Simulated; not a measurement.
# The (117) surface of germanium, 3 pairs of surface atoms bonded, Cl on a paired Ge at depth 0.6 Å, H on the other 7 dangling bonds (bottom of the slab: built like the top, H on every dangling bond, free)

Calculation: PBE (plane waves to 420 eV, PAW).

Slab: 68 atoms, 13.2 Å thick at the start with caps and adatoms (thin: gaps and levels are the slab's own); k 4x2x1, smearing 0.025 eV, dipole-corrected; 8 atoms held, the rest relaxed; no symmetry held; no spin, no spin-orbit, no U. In PBE it is, or lies within 0.01 eV a 1x1 cell of, the lowest of the 3 structures of its composition computed so far; larger cells were not tried.

```
Item                                                                  Result
-----------------------------------------------  ---------------------------
gap of the slab on its k-mesh                                        0.96 eV
highest filled level below the top vacuum level                      5.18 eV
energy released by relaxation                                        2.20 eV
cost                                             very roughly 2.1 core-hours
```
